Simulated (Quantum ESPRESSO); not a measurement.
Input and output of a self-consistent single point for SiSe2 (Ibam, 6 atoms in the cell) (Quantum ESPRESSO).

Computed with PBE, GBRV 1.5 ultrasoft (PBE) pseudopotentials (plane waves; Quantum ESPRESSO).

The change in words: lattice scaled by 0.98. Reference geometry:
```
CELL_PARAMETERS angstrom
     -3.37207     4.77154     2.96496
      3.37207    -4.77154     2.96496
      3.37207     4.77154    -2.96496
ATOMIC_POSITIONS crystal
  Si 0.75000 0.75000 0.00000
  Si 0.25000 0.25000 0.00000
  Se 0.37364 0.68927 0.06291
  Se 0.62636 0.31073 0.93709
  Se 0.12636 0.18927 0.31563
  Se 0.87364 0.81073 0.68437
```

Reference input (self-consistent single point, DFT, PBE, plane waves, GBRV 1.5 ultrasoft (PBE) pseudopotentials): ecutwfc = 40 Ry; ecutrho = 200 Ry; occupations = fixed; potentials = {Si: si_pbe_v1.uspp.F.UPF, Se: se_pbe_v1.uspp.F.UPF}; K_POINTS = automatic 3 3 3 0 0 0; nbnd = 20; conv_thr = 1e-10 Ry; mixing_beta = 0.7. This run's input differs from it in these lines:

```diff
@@ -26,12 +26,12 @@
 CELL_PARAMETERS {angstrom}
-  -3.372065000     4.771545000     2.964957000
-   3.372065000    -4.771545000     2.964957000
-   3.372065000     4.771545000    -2.964957000
+  -3.304624000     4.676114000     2.905658000
+   3.304624000    -4.676114000     2.905658000
+   3.304624000     4.676114000    -2.905658000
 ATOMIC_POSITIONS {angstrom}
-Si    0.000000000    0.000000000    4.447435500
-Si    0.000000000    0.000000000    1.482478500
-Se    1.276461485   -1.205864852    2.964957000
-Se    2.095603515    5.977409852    0.000000000
-Se    1.276461485    1.205864852    0.000000000
-Se    2.095603515    3.565680148    2.964957000
+Si    0.000000000    0.000000000    4.358487000
+Si    0.000000000    0.000000000    1.452829000
+Se    1.250932369   -1.181747530    2.905658000
+Se    2.053691631    5.857861530    0.000000000
+Se    1.250932369    1.181747530    0.000000000
+Se    2.053691631    3.494366470    2.905658000
 K_POINTS {automatic}
```

Log, with long lists cut:

```
     Self-consistent Calculation

     iteration #  1     ecut=    40.00 Ry     beta= 0.70

---- Real-time Memory Report at c_bands before calling an iterative solver
           236 MiB given to the printing process from OS
            64 MiB allocation reported by mallinfo(arena+hblkhd)
------------------

     Threshold (ethr) on eigenvalues was too large:
     Diagonalizing with lowered threshold

---- Real-time Memory Report at c_bands before calling an iterative solver
           261 MiB given to the printing process from OS
            80 MiB allocation reported by mallinfo(arena+hblkhd)
------------------

   [... lines left out ...]

---- Real-time Memory Report at c_bands before calling an iterative solver
           284 MiB given to the printing process from OS
           103 MiB allocation reported by mallinfo(arena+hblkhd)
------------------

     total energy              =    -193.78970891 Ry
     estimated scf accuracy    <          1.2E-09 Ry

     iteration #  9     ecut=    40.00 Ry     beta= 0.70

---- Real-time Memory Report at c_bands before calling an iterative solver
           285 MiB given to the printing process from OS
           104 MiB allocation reported by mallinfo(arena+hblkhd)
------------------
     End of self-consistent calculation

     highest occupied, lowest unoccupied level (ev):     2.7154    5.0312

!    total energy              =    -193.78970891 Ry
     estimated scf accuracy    <          6.7E-11 Ry

     convergence has been achieved in   9 iterations

     Forces acting on atoms (cartesian axes, Ry/au):

     atom    1 type  1   force =     0.00000000   -0.00000000   -0.00000000
     atom    2 type  1   force =     0.00000000    0.00000000    0.00000000
     atom    3 type  2   force =     0.02803958   -0.02501560    0.00000000
     atom    4 type  2   force =    -0.02803958    0.02501560    0.00000000
     atom    5 type  2   force =     0.02803958    0.02501560    0.00000000
     atom    6 type  2   force =    -0.02803958   -0.02501560   -0.00000000

     Total force =     0.075153     Total SCF correction =     0.000011

          total   stress  (Ry/bohr**3)                   (kbar)     P=       40.33
   0.00025027   0.00000000  -0.00000000           36.82        0.00       -0.00
  -0.00000000   0.00024182  -0.00000000           -0.00       35.57       -0.00
   0.00000000  -0.00000000   0.00033046            0.00       -0.00       48.61

   JOB DONE.
```

The run converged in 9 iterations. Against the reference run the free energy goes up by 26.2 meV/atom, the pressure goes from 0.57 to 4.03 GPa, the largest force goes from 0.077 to 0.966 eV/Å and the gap on the mesh goes from 2.217 to 2.316 eV.

The starting cell comes from a database of computed structures (which also holds hypothetical and non-ambient phases and stackings), without a prior relaxation at this level. Its lattice was rescaled by a random factor within 2.5 % of one. For this run, on top of that: lattice scaled by 0.98. With a pressure of about 4 GPa the cell is away from its equilibrium volume at this level.

Cost on one core of a shared machine: roughly 40 s.
